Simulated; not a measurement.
Take a 9-atom supercell of SnS2 in the CdI2 type structure (space group P-3m1, No. 164; layered, stacked along the Cartesian z axis) at its relaxed geometry as the base.

```
SnS2
1.0
    5.50409    -3.17779     0.00000
    0.00000     6.35558     0.00000
   -1.83470    -3.17779     5.80621
Sn S
3 6
Direct
  0.00000   0.00000   0.00000
  0.66667   0.33333   0.00000
  0.33333   0.66667   0.00000
  0.08487   0.50307   0.25460
  0.75153   0.83640   0.25460
  0.41820   0.16973   0.25460
  0.58180   0.83027   0.74540
  0.24847   0.16360   0.74540
  0.91513   0.49693   0.74540
```

Calculations: PBE-D3(BJ), spin-orbit coupling left out.

One neutral defect a cell, atoms relaxed at fixed cell.

One change was made to it. Results:

| quantity | base | after |
|---|---|---|
| pressure | 0.0 GPa | 2.5 GPa |
| largest displacement of a host atom from its site in the perfect cell | – | 0.19 Å |

What was done to the base?
A. Sn vacancy
B. S interstitial (started 2.55 Å from the nearest host atom)
C. Li interstitial (started 2.55 Å from the nearest host atom)

C, Li interstitial (started 2.55 Å from the nearest host atom). For comparison, the pressure in the other runs: Sn vacancy gives -2.8 GPa; S interstitial (started 2.55 Å from the nearest host atom) gives 7.7 GPa.

Other magnetic orders, which the real material may have, were not ruled out. The cell is small, so the values are those of an ordered compound at a high defect concentration; dilute-limit values will differ. A case with no gap was solved on a k-mesh chosen for an insulator, which is coarse for it. Seeded moments were not kept for Li interstitial (started 2.55 Å from the nearest host atom) and S interstitial (started 2.55 Å from the nearest host atom).
